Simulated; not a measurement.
Consider Cu$_{3}$N (space group Pm-3m, No. 221; a = 3.765 Å). Axes: x, y, z lie along the cube axes.

Perturbation: uniaxial stress, 0.5 GPa tension along x; all other stress components relax to zero.

Levels (PAW): PBEsol (420 eV, no spin-orbit coupling); r2SCAN (500 eV, no SOC); HSE06 (420 eV, no spin-orbit coupling).

One geometry, relaxed with PBEsol, under each level:

| level | band gap | electron mass | pressure |
|---|---|---|---|
| PBEsol | zero | – | -0.2 GPa |
| r2SCAN | (withheld) | (withheld) | (withheld) |
| HSE06 | 0.80 eV | – | – |

Q: Give the withheld r2SCAN results.

A: 
- r2SCAN, band gap: 0.17 eV
- r2SCAN, electron mass: 2.3 mₑ along y, 0.14 mₑ across (at k = (½, 0, ½), the cubic cell's M point, called R in the strained tetragonal cell)
- r2SCAN, pressure: 2.2 GPa

Single points use the geometry relaxed with PBEsol. Their cutoffs differ, which shifts pressures a little. The hybrid gap comes from the SCF mesh plus the semilocal run's edge points and a few special points and is an upper bound. Load acts through the strain it causes; cell and atoms are relaxed under it. Masses are band curvatures over ±0.01 Å⁻¹ around the edge. Beyond what the load breaks, stability against distortions was not tested. The final runs are not spin-polarised. Gaps under 0.05 eV, about the width of the smearing, are given as zero. A zero or small gap of Cu3N can be the functional's error rather than a property of the material.
